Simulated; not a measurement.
**Effect of uniaxial strain ε_xx = +3.31 % on Cu3N**

Base system: Cu₃N (space group Pm-3m, No. 221; a = 3.827 Å). Axes: x, y, z lie along the cube axes.

Modification: uniaxial strain ε_xx = +3.31 %, all other strain components held at zero; the atoms relax in the strained cell.

Calculations: PBE, PAW, 420 eV (without spin-orbit coupling). Settings: 9×9×9 k-points, 0.05 eV Fermi–Dirac smearing.

* **Volume per atom**: 14.47 Å³ (base 14.01 Å³)
* **Space group**: P4/mmm (No. 123) (base Pm-3m (No. 221))
* **Shortest interatomic distance**: 1.913 Å (base 1.913 Å)
* **Energy relative to the base (free energy F)**: +10 meV/atom
* **Band gap**: 0.32 eV (base 0.22 eV)
* **Gap character**: indirect, A → R
* **Electron mass**: 0.17 mₑ along x, 2.2 mₑ along y, 0.16 mₑ along z (at R, which is the base's M along [101])
* **Valley order (the lowest conduction-band minima on the path, energy above the VBM, named in the base's zone)**: M along [101] 0.32 eV; M along [011] 0.33 eV; Γ 0.87 eV; X along [001] 1.37 eV (base M along ⟨110⟩ 0.22 eV; Γ 0.97 eV; X along ⟨100⟩ 1.52 eV)
* **Stress (xx, yy, zz, yz, xz, xy; compression positive)**: (-6.62, -1.64, -1.64, 0.00, 0.00, 0.00) GPa

Masses are band curvatures over ±0.01 Å⁻¹ around the edge. Stability against distortions was not tested. The final runs are not spin-polarised. A zero or small gap of Cu3N can be the functional's error rather than a property of the material. Labels are those of the standard path for the cell's own space group.
